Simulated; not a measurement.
**Formation energy of AlCr2C (P6₃/mmc) from the elements: levels of theory**

Consider the formation energy of AlCr2C (P6₃/mmc) from the elements. Reaction: C (graphite) + 2 Cr (bcc) + Al (fcc) → AlCr2C (P6₃/mmc). The sign is products less reactants. The value is per atom of the solid.

AlCr2C (P6₃/mmc), 8 atoms in the cell; spin state with PBE: no moments. Conventional cell: a = 2.8116 Å, b = 2.8116 Å, c = 12.6028 Å, α = 90.00°, β = 90.00°, γ = 120.00°.

Cr (bcc, Im-3m), 2 atoms in the cell; spin state with PBE: moments up on 1 and down on 1 atoms, net moment 0.0 μB a cell.

Setting: static, neutral cells (PAW) whose structures rest at the PBE+D3(BJ) level. The program runs with its PAW set soft_1. Other levels take these structures. The lattices are those relaxed with PBE+D3(BJ), so at other levels the solids can be strained, which adds to the spread. Space groups of crystals are read within 0.01 Å. Spin states are those reached from the starting moments, not proven ground states.

```json
[
 {"Method": "PBE+D3(BJ)", "value (eV/atom)": "?"},
 {"Method": "PBEsol", "value (eV/atom)": "-0.23"},
 {"Method": "RPBE", "value (eV/atom)": "-0.16"}
]
```

**Question.** Complete the blanks.

**Answer.** 
- PBE+D3(BJ), value (eV/atom): -0.19

The levels shown span 0.07 eV/atom, from PBEsol (-0.23) to RPBE (-0.16).
